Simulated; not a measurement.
End structure of SiH3 on the 1x1 (110) surface of zinc-blende GaAs (cut with top plane As + Ga), one in a 2x1 cell, started at the site 'hollow As-As-Ga-Ga':

Host crystal: zinc-blende GaAs, with a band gap (PBE, scalar-relativistic without spin-orbit coupling).

```xyz
24
Lattice="8.1256 0.0000 0.0000 0.0000 5.7457 0.0000 0.0000 0.0000 27.5000" Properties=species:S:1:pos:R:3 pbc="T T T"
As     0.0000     4.3789     9.4555
As     4.0628     4.3789     9.4555
Ga     2.0314     3.1768    10.1415
Ga     6.0942     3.1768    10.1415
As     2.0314     1.3033    11.7237
As     6.0942     1.3033    11.7237
Ga     0.0000    -0.1442    11.6457
Ga     4.0628    -0.1442    11.6457
As    -0.0077     4.2148    13.7491
As     4.0694     4.2117    13.7474
Ga     2.0374     2.7693    13.7500
Ga     6.0858     2.7488    13.7709
As     2.0772     1.2843    15.7671
As     6.0652     1.3416    15.8338
Ga    -0.0291    -0.0648    15.7699
Ga     4.1147    -0.2093    15.8599
As    -0.0377     4.1153    17.7473
As     4.0434     4.4469    18.1269
Ga     2.1862     3.1180    17.3692
Ga     5.8919     2.7637    17.9058
Si     0.2819    -0.2406    19.6368
H      1.0687     0.9789    19.2658
H     -1.0521     0.1808    20.1610
H      1.0217    -0.9935    20.6941
```

Slab: 24 atoms, 8.6 Å thick at the start under the adsorbate (thin: gaps and levels are the slab's own); k 3x4x1, smearing 0.01 eV, dipole-corrected; single point; no symmetry held, on the structure that PBE left; spin-polarised, ending with about 1.0 μB a cell; orders that need a larger cell were not tried, no spin-orbit, no U, no dispersion correction. The program's check for a lower electronic state was not made. At the end it is bonded to As. In PBE it is, or lies within 0.03 eV of, the lowest of the starts that converged; the order may differ at this level.

A negative adsorption energy means that the adsorbate is more stable on the surface than in its reference.

Q: Estimate the change of the step from the bottom to the top vacuum level, against the clean slab that r2SCAN, at the PBE geometry and the start's symmetry returns for this input.

A: -0.36 eV

Q: Predict the adsorption energy against SiH4(g) − ½ H2(g) at the same level from r2SCAN, at the PBE geometry and the start's symmetry.

A: 0.29 eV
